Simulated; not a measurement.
Worked example: relaxation of the atoms of LiI (I4mm, 2 atoms in the cell).

Computed with PBE (plane waves, PAW).

The change in words: one atom moved by 0.15 angstrom; relax: default → atoms; relax.f_tol: default → 0.1 eV/Å. Reference geometry:
```
CELL_PARAMETERS angstrom
      0.00000     3.02505     3.02505
      3.02505     0.00000     3.02505
      3.02505     3.02505     0.00000
ATOMIC_POSITIONS crystal
  Li 0.00000 0.00000 0.00000
  I  0.50000 0.50000 0.50000
```

Reference input (self-consistent single point, DFT, PBE, plane waves, default PAW files): basis.ecutwfc = 30.9 Ry; kpoints.mp_grid.grid = 7 7 7; hamiltonian.xc = pbe; hamiltonian.pseudopotentials = {kind: paw} (the program's default PAW files); scf.occupations.method = fermi_dirac; scf.occupations.width = 0.0037 Ry. This run's input differs from it in these lines:

```diff
@@ -7,3 +7,3 @@
   atoms:
-    - { symbol: Li, position_ang: [0.000000, 0.000000, 0.000000] }
+    - { symbol: Li, position_ang: [-0.000000, -0.000000, 0.150000] }
     - { symbol: I, position_ang: [3.025050, 3.025050, 3.025050] }
@@ -22,2 +22,4 @@
     width: 0.0037 Ry
+relax:
+  f_tol: 0.1
 output:
```

The program printed (abridged):

```
   [... SCF lines of the steps left out ...]
relax step   1: F+E_penalty+E_count = -7719.99528545 eV  Δ(F+E_penalty+E_count) = +0.000e0 eV  max|allowed force component| = 5.344e-2 eV/Å  Δτ_max = 0.0000 Å  (6 SCF iters, dr2 threshold 1.00e-4 eV, accepted)
relax step   2: F+E_penalty+E_count = -7719.99528552 eV  Δ(F+E_penalty+E_count) = -7.192e-8 eV  max|allowed force component| = 5.352e-2 eV/Å  Δτ_max = 0.0000 Å  (2 SCF iters, accepted)
the relaxation is at rest under the 8 symmetry operations that the run kept from its start: a minimum is not shown …
Stability not checked: this state was not tested for a lower state beside it, because too few of the mixer's solves of this state at the end of the SCF gave a …
Free energy (F): -7719.995286 eV
Internal energy: -7719.995286 eV  (E = F + TS)
E sigma→0 (E₀):  -7719.995286 eV
Fermi energy:    6.049109 eV
--- Forces (eV/Å), atoms counted from 1 ---
  atom   1  Li     0.00000000     0.00000000    -0.05351132
  atom   2  I      0.00000000     0.00000000     0.05353704
   [... lines left out ...]
--- Relaxed structure (2 steps of the walk, 2 accepted, 0 SCFs on fresh bases) ---
  F+E_penalty+E_count = -7719.99528552 eV   max|allowed force component| = 5.352e-2 eV/Å
  atoms:
    - { symbol: Li, position: [0.024792978628452422, 0.024792978628452422, -0.024792978628452422] }
    - { symbol: I, position: [0.4999999999999999, 0.4999999999999999, 0.4999999999999999] }
```

The run converged.  The full log also holds: “iter 5 did not close the SCF: its close was put off for the readings that it lacked (scf_convergence_deferred on its scf_iter line)”.

Summary of the result:
- Free energy E − TS (on the zero of these files) = -7719.9953 eV
- Top of the valence band (on the code's own zero) = 3.88 eV
- Gap on the k-point mesh = 4.19 eV
- Pressure = -0.17 GPa
- Largest force (vector length) = 0.054 eV/Å
- Relaxation steps = 2

The starting cell has typed, rounded lattice constants, without a prior relaxation at this level. Its lattice was rescaled by up to half a per cent. For this run, on top of that: one atom moved by 0.15 angstrom. Spin-orbit coupling is off. The starting force was already below the loose tolerance of 0.1 eV/Å, so the relaxation stopped with Li still 0.15 angstrom off its site. The I4mm end point is displaced rock salt, not a minimum: the undisplaced Fm-3m cell lies lower, at -7719.9988 eV. The program's pressure includes its estimate of the finite-basis (Pulay) stress.

Keys are those of the program.
